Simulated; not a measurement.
## What pressure 0.7 GPa does to LiNbO3

The parent structure is LiNbO₃ (space group R-3c, No. 167; a = 5.185 Å, c = 13.689 Å (hexagonal axes)). This is the centrosymmetric paraelectric structure of high temperature, held here by symmetry; at room temperature LiNbO₃ is ferroelectric, in R3c.

Now apply this change: a hydrostatic pressure of 0.7 GPa.

Calculations: r2SCAN, no SOC. k-mesh 8×8×8 (Γ-centred); smearing 0.05 eV (Fermi–Dirac).

The volume per atom decreases by 0.046 Å³ (10.62 Å³ → 10.58 Å³) and the lattice parameter a drops by 0.008 Å, from 5.185 Å to 5.177 Å. The c/a ratio hardly moves (2.640 against 2.641) and the shortest interatomic distance decreases by 0.0068 Å, from 1.962 Å to 1.956 Å. The band gap rises by 0.02 eV, from 2.97 eV to 2.99 eV and the gap character is still indirect, Γ–S₀ (43 % along) → F. The smallest direct gap stays essentially unchanged (3.09 eV against 3.10 eV) and the width of the top valence band remains 0.36 eV. The valley order (the lowest conduction-band minima on the path, energy above the VBM, named in the base's zone) stays the same, while the energies go from F (1/2, 0, 1/2) 2.97 eV; Γ 3.02 eV to F (1/2, 0, 1/2) 2.99 eV; Γ 3.04 eV.

Load acts through the strain it causes; cell and atoms are relaxed under it. Whether these cells are dynamically stable was not tested.
